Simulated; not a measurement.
# A computed series for LiNbO3: response to strain

The reference is LiNbO3 (space group R3c, No. 161).

```xyz
10
Lattice="2.5949 1.4982 4.6721 -2.5949 1.4982 4.6721 0.0000 -2.9964 4.6721" Properties=species:S:1:pos:R:3 pbc="T T T"
Li     0.0000     0.0000     9.8484
Li     0.0000     0.0000     2.8402
Nb     0.0000     0.0000    13.7895
Nb     0.0000     0.0000     6.7813
O     -0.6425     1.4589     8.2382
O      1.5847    -0.1730     8.2382
O     -0.9422    -1.2859     8.2382
O      1.0102     1.3252     5.9021
O      0.6425    -1.5375     5.9021
O     -1.6528     0.2123     5.9021
```

Cartesian axes are those of the cell as printed.

Strains are applied to the cell and any free atomic positions relax.

Levels (PAW, earlier PAW set): PBE (420 eV, no spin-orbit coupling); r2SCAN (500 eV, no SOC).

The base cell above is that of PBE; each level relaxes its own structures.

Notes on the quantities. pressure: mean of the normal stresses, compression positive.

| case | pressure, PBE | pressure, r2SCAN |
|---|---|---|
| isotropic strain +1.02 % | -2.84 GPa | -3.26 GPa |
| uniaxial strain ε_yy = −4.19 % | 4.90 GPa | 5.45 GPa |
| uniaxial strain ε_yy = +5.37 % | -3.98 GPa | -4.71 GPa |
| uniaxial strain ε_zz = +0.31 % | -0.33 GPa | -0.38 GPa |

The two levels differ by at most about 0.73 GPa. They put the cases in the same order.

No phonon test of stability was made.
